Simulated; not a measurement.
# LiCl under a change: biaxial strain −2.00 %, plane normal [001], relaxed out of plane

Start from LiCl in the rock salt structure (space group Fm-3m, No. 225; a = 5.064 Å). Axes: x, y, z lie along the cube axes.

Perturbation: biaxial strain −2.00 %, plane normal [001], relaxed out of plane (Cartesian); in-plane vectors clamped, the third vector and the atoms free.

Method: Kohn–Sham DFT with the PBEsol functional, run with PAW and 420 eV plane waves, scalar-relativistic without spin-orbit coupling. Γ-centred 11×11×11 mesh, Fermi–Dirac width 0.05 eV.

| quantity | base | changed | shift |
|---|---|---|---|
| volume per atom | 16.23 Å³ | 15.81 Å³ | -0.426 Å³ |
| space group | Fm-3m (No. 225) | I4/mmm (No. 139) | – |
| shortest interatomic distance | 2.532 Å | 2.481 Å | -0.051 Å |
| energy relative to the base (free energy F) | 0 meV/atom | +3.1 meV/atom | +3.1 meV/atom |
| pressure (mean of the normal stresses, compression positive) | 0.0 kbar | 10.8 kbar | +10.8 kbar |
| band gap | 6.35 eV | 6.45 eV | +0.107 eV |
| gap character | direct at Γ | direct at Γ | – |
| hole mass | – | 0.58 mₑ out of plane, 1.7 mₑ in plane (at Γ) | – |
| valence-band top at Γ (three highest levels, from the VBM) | – | 0.00, -0.09, -0.09 eV | – |
| valley order (the lowest conduction-band minima on the path, energy above the VBM, named in the base's zone) | Γ 6.35 eV; L along ⟨111⟩ 6.58 eV; X along ⟨100⟩ 7.78 eV | Γ 6.45 eV; L along [1-1-1] 6.54 eV; X along [100] 7.76 eV; X along [001] 7.85 eV | – |
| out-of-plane strain | – | +1.39 % | – |
| ratio −ε⊥/ε∥ | – | 0.70 | – |
| mean in-plane stress (compression positive) | – | +1.6 GPa | – |

Cost of the whole job for the changed cell (relaxation, final SCF and bands): about 13 core-seconds (a rough figure).

Effective masses come from finite differences of ±0.01 Å⁻¹. No phonon test of stability was made. Labels are those of the standard path for the cell's own space group.
